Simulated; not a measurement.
The reference is PbZrO$_{3}$ (space group R3c, No. 161; the rhombohedral ferroelectric form, not the orthorhombic antiferroelectric phase found at room temperature).

```xyz
10
Lattice="2.9560 1.7066 4.8991 -2.9560 1.7066 4.8991 0.0000 -3.4133 4.8991" Properties=species:S:1:pos:R:3 pbc="T T T"
Pb     0.0000     0.0000    10.4681
Pb     0.0000     0.0000     3.1194
Zr     0.0000     0.0000    14.4784
Zr     0.0000     0.0000     7.1298
O      1.5390    -0.6053     8.5850
O     -1.2937    -1.0302     8.5850
O     -0.2453     1.6354     8.5850
O      0.2453    -1.7778     6.1354
O     -1.6623     0.6765     6.1354
O      1.4170     1.1014     6.1354
```

Cartesian axes are those of the cell as printed.

All numbers come from plane-wave PAW DFT at the PBE level (unnamed code 420 eV), no spin-orbit coupling.

Now apply this change: tensor shear ε_xy = −3.19 % (engineering shear γ = -0.0638), atoms relaxed at fixed cell.

**Question.** Predict the stress tensor and what it implies for the stiffness.

**Answer.** Stress of the strained cell less that of the base (GPa, compression positive):
```
   0.11    3.74    0.72
   3.74   -0.20   -0.19
   0.72   -0.19   -0.06
```

Then −Δσ/γ with γ = 2ε = -0.0638 gives secant stiffness values (nonlinear terms included at this strain): C66 ≈ 59 GPa.

As a check, the harmonic strain energy −½ V₀ Δσ:ε is 11 meV/atom; the computed energy rise is 11 meV/atom.

Whether these cells are dynamically stable was not tested.
